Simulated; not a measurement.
Surface: Si(100) 2x1 dimer surface, one row of 4 dimers, 5 layers, bottom layer H-capped and fixed, every top atom capped by H; cell 7.7 x 15.3 Å; two neighbouring H replaced by OH; about 5 Å thick over the host's atoms, 24 atoms held; the lower dihydride is canted and the layers over it are shifted sideways by a few tenths of an Å, alike in all states. Calculation: PBE-D3(BJ) (plane waves to 420 eV, PAW). Sampling: 2x1x1 k points. The slab states were run without spin polarisation. Slab thickness, cell and mesh are as stated and are not converged limits. Each barrier is the saddle point's height over the relaxed start (climbing-image NEB, finished by a saddle search where needed); no vibrational corrections are included. A partial Hessian shows a single imaginary mode at the top, within the atoms moved. The ends were relaxed from one prepared geometry each.

Consider this step: BH3 exchanges a ligand with a surface O-H group and H2 forms.

Start:

| atom | x (Å) | y (Å) | z (Å) |
|---|---|---|---|
| Si(34) | 4.067 | 8.314 | 7.484 |
| O(62) | 4.577 | 8.301 | 9.167 |
| H(63) | 3.852 | 8.409 | 9.810 |
| H(65) | 8.200 | 8.285 | 9.589 |
| B(a0) | 5.992 | 8.955 | 9.579 |
| H(a1) | 5.754 | 9.924 | 10.262 |
| H(a2) | 6.613 | 8.080 | 10.171 |
| H(a3) | 6.497 | 9.243 | 8.501 |

End:

| atom | x (Å) | y (Å) | z (Å) |
|---|---|---|---|
| Si(34) | 4.062 | 8.312 | 7.576 |
| O(62) | 4.584 | 8.292 | 9.190 |
| H(63) | 6.459 | 6.026 | 9.685 |
| H(65) | 8.045 | 8.877 | 9.397 |
| B(a0) | 5.610 | 8.909 | 9.804 |
| H(a1) | 5.762 | 8.762 | 10.987 |
| H(a2) | 7.160 | 6.301 | 9.685 |
| H(a3) | 6.368 | 9.609 | 9.148 |

### Question
Give the geometry at the top of the path.

### Answer
```csv
atom,x (Å),y (Å),z (Å)
Si(34),4.06,8.31,7.58
O(62),4.51,8.33,9.21
H(63),5.42,7.73,9.83
H(65),8.00,8.73,9.38
B(a0),5.68,9.11,9.89
H(a1),5.34,9.80,10.81
H(a2),6.25,8.02,10.41
H(a3),6.48,9.56,9.09
```
It lies 1.17 eV over the start.

Here BH3 is the monomer.
